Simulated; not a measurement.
## Point defect Si_C+C_Si in metastable 2H silicon carbide

All values below come from PBE, PAW (plane waves to 420 eV). A 3×2×2 supercell of 96 sites was used; the energies come from a 2×2×2 shifted sampling of its zone. Sites at the start: the C site; Si 1.91 Å away, along c. Charged cells carry a point-charge image correction with potential alignment at far atoms. Dielectric constants: PBE linear response of the host. Host gap at this level: 2.31 eV. Finite-size and sampling errors can reach tenths of an eV here. Levels are measured in PBE's own, too narrow, gap. Spin–orbit coupling is left out. Each state is the lowest found from its start.

Formation energies E_f are given with the Fermi level at the valence-band maximum. No atoms are exchanged, so E_f doesn't depend on chemical potentials.

| charge | moment (μB) | largest move off a lattice site (Å) | image correction with alignment (eV) | E_f, C-rich (eV) | E_f, Si-rich (eV) |
|---|---|---|---|---|---|
| +1† | 1.0 | 0.29 | 0.14 | – | – |
| 0 | not spin-polarised | 0.28 | 0.00 | 5.53 | 5.53 |
| −1* | quenched | 0.30 | – | – | – |

* At this level the carrier isn't localised at the defect: at charge −1 electrons occupy the conduction band. Such a state is shallow or no state of the defect, and this cell gives it no level.

† Not settled in this cell, so no level is given: charge +1: level within 0.1 eV of a band edge or past it.

Starting moments that weren't kept: charge −1 began with 1 μB and ended with 0.0.

Flagged in the runs: a host whose relaxation on this sampling wasn't shown to rest.

All states together cost roughly 60 core-minutes.
